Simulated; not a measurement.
Structure of amorphous C120B12 (periodic cell):

```
CELL_PARAMETERS angstrom
     10.13679    -0.22430    -0.19197
     -0.22430    10.38752     0.06685
     -0.19197     0.06685    10.28536
ATOMIC_POSITIONS crystal
  C  0.65720 0.79218 0.74824
  C  0.28259 0.19361 0.77576
  C  0.53656 0.14853 0.20844
  C  0.98024 0.07830 0.22028
  C  0.34721 0.13509 0.55828
  C  0.64608 0.36147 0.46641
  C  0.73831 0.30922 0.94686
  C  0.70899 0.51553 0.05878
  C  0.57423 0.02293 0.24626
  C  0.64313 0.24148 0.25098
  C  0.12261 0.23895 0.59045
  C  0.87707 0.16191 0.17528
  C  0.92640 0.27489 0.79442
  C  0.17926 0.61599 0.66587
  C  0.90698 0.73915 0.33744
  C  0.11635 0.83191 0.45630
  C  0.30909 0.82723 0.03032
  C  0.06283 0.90403 0.67063
  C  0.19812 0.46810 0.09347
  C  0.87812 0.22238 0.64978
  C  0.14620 0.21228 0.72845
  C  0.06670 0.24701 0.82363
  C  0.47565 0.61304 0.32167
  C  0.07294 0.60042 0.21332
  C  0.22782 0.64695 0.89216
  C  0.98482 0.25902 0.54955
  C  0.80422 0.68037 0.40186
  C  0.24614 0.38172 0.19439
  C  0.07865 0.80596 0.76143
  C  0.08433 0.40913 0.37986
  C  0.40680 0.82975 0.40501
  C  0.77856 0.43959 0.97856
  C  0.85168 0.32960 0.34436
  C  0.36500 0.38795 0.61964
  C  0.40514 0.80227 0.91844
  C  0.19482 0.72249 0.76228
  C  0.17898 0.50732 0.86786
  C  0.73145 0.87751 0.32829
  C  0.66139 0.52066 0.70498
  C  0.77057 0.42562 0.70531
  C  0.42660 0.33733 0.94899
  C  0.58405 0.12934 0.52172
  C  0.40702 0.19388 0.19809
  C  0.79454 0.00500 0.55593
  C  0.46826 0.38588 0.30618
  C  0.87128 0.08104 0.64063
  C  0.10969 0.70061 0.44437
  C  0.59440 0.71289 0.52494
  C  0.79155 0.86248 0.56920
  C  0.88132 0.68510 0.04987
  C  0.43746 0.56752 0.80939
  C  0.96796 0.31435 0.42818
  C  0.17099 0.41590 0.97052
  C  0.56234 0.49919 0.79858
  C  0.39632 0.87652 0.15184
  C  0.43732 0.83208 0.64607
  C  0.29261 0.96513 0.73660
  C  0.83751 0.21091 0.92657
  C  0.06663 0.19028 0.04504
  C  0.55373 0.60283 0.20700
  C  0.42351 0.49870 0.37300
  C  0.38830 0.33912 0.18524
  C  0.97935 0.96338 0.29703
  C  0.33666 0.86695 0.28414
  C  0.75745 0.64213 0.09562
  C  0.46221 0.06575 0.51955
  C  0.38431 0.66347 0.88350
  C  0.61717 0.26509 0.90202
  C  0.86035 0.47010 0.32124
  C  0.16525 0.60143 0.12104
  C  0.36134 0.06898 0.95786
  C  0.78029 0.23328 0.25525
  C  0.37265 0.22213 0.66873
  C  0.87146 0.89413 0.80794
  C  0.78721 0.82197 0.70185
  C  0.09414 0.09378 0.13460
  C  0.64410 0.87011 0.86325
  C  0.58825 0.33462 0.33540
  C  0.65334 0.69395 0.17542
  C  0.77736 0.54747 0.38998
  C  0.72526 0.78063 0.46318
  C  0.87851 0.87032 0.31601
  C  0.93053 0.61482 0.94799
  C  0.30859 0.97177 0.06340
  C  0.50289 0.03471 0.93313
  C  0.17229 0.47256 0.48731
  C  0.64247 0.57765 0.57651
  C  0.17995 0.33268 0.30056
  C  0.14793 0.26889 0.95124
  C  0.74505 0.08394 0.90774
  C  0.48593 0.72395 0.41324
  C  0.13810 0.91876 0.55778
  C  0.52141 0.89801 0.91418
  C  0.54099 0.90108 0.18578
  C  0.68533 0.49408 0.47899
  C  0.88047 0.41644 0.78654
  C  0.21734 0.93069 0.27241
  C  0.17082 0.49054 0.73072
  C  0.40217 0.91675 0.52366
  C  0.21990 0.02691 0.16483
  C  0.55632 0.77379 0.64827
  C  0.69016 0.05519 0.46951
  C  0.76172 0.95375 0.88138
  C  0.18461 0.71267 0.01979
  C  0.46117 0.38941 0.06846
  C  0.00516 0.51314 0.30579
  C  0.02748 0.66292 0.32756
  C  0.67189 0.00119 0.34916
  C  0.52560 0.35828 0.84052
  C  0.30047 0.05859 0.82114
  C  0.92411 0.20171 0.04810
  C  0.98549 0.81436 0.86052
  C  0.29005 0.13588 0.24123
  C  0.10479 0.91246 0.33922
  C  0.21667 0.20531 0.34010
  C  0.64188 0.82055 0.22177
  C  0.15374 0.60514 0.53058
  C  0.61002 0.12331 0.91198
  C  0.88443 0.49606 0.90515
  C  0.60618 0.26703 0.57422
  B  0.33317 0.82721 0.75727
  B  0.33377 0.45695 0.48659
  B  0.31041 0.22980 0.92803
  B  0.49458 0.31002 0.68068
  B  0.95670 0.98881 0.71542
  B  0.18887 0.38739 0.61607
  B  0.01773 0.74523 0.98929
  B  0.74985 0.29951 0.62959
  B  0.57002 0.48786 0.11218
  B  0.21593 0.17297 0.48831
  B  0.33748 0.48768 0.72579
  B  0.27309 0.98872 0.58314
```

These are PBE-D3(BJ), scalar-relativistic without spin-orbit coupling (plane waves to 420 eV, PAW) values and carry that method's errors. Neutral PBE cell, which sets pressure and energy at the geometry relaxed on one k-point: sampling: a 2×2×2 Γ-centred mesh; Fermi-Dirac width 0.05 eV; no spin polarisation.

A CHGNet melt-quench gave the starting glass, which DFT then relaxed. The hot cell started wider than the set density and was brought back towards it in steps. It is the lowest in DFT energy of 4 quenches. It is a model cell: composition and starting density were chosen by hand, and all elements were melted together. The geometry includes D3(BJ) dispersion. A short ab initio anneal came between quench and relaxation. Its density started from a set value of 2.48 and ended at 2.41 g/cm³. The simulated quench (nominally 790 K/ps over its main leg) is rapid and tends to freeze in more defects than a deposited or slowly cooled glass has. A cell of this size samples the disorder only roughly. Volume and shape were free in the relaxation.

Problem. Give the pressure and the spacing of the highest filled and lowest empty levels.

Solution. 
```json
{
 "Pressure on a 2×2×2 Γ-centred mesh": "0.00 GPa",
 "Largest force and stress component on that mesh (the relaxation ran on one k-point at (1/4, 1/4, 1/4))": "0.19 eV/Å and 0.1 GPa",
 "Gap on a 2×2×2 Γ-centred mesh (PBE)": "within the smearing (under twice its width)"
}
```

Problem. At PBE and the zone centre, how localised are the states just below and above the Fermi level (participation number: the atoms over which a state spreads)?

Solution. The highest filled state is spread over 39.8 atoms' worth, largest on C116, with weights by element (charge in smoothed Voronoi cells) C 0.97, B 0.03. The lowest empty state is spread over 51.8 atoms' worth, largest on C92, with weights by element (charge in smoothed Voronoi cells) C 0.93, B 0.07.

The levels at the Fermi energy are partly filled. A closed spacing in one fast-quenched cell at PBE doesn't show the material to be a metal.

Bonds are counted up to C-C 1.83 Å, C-B 1.92 Å, B-B 2.02 Å.
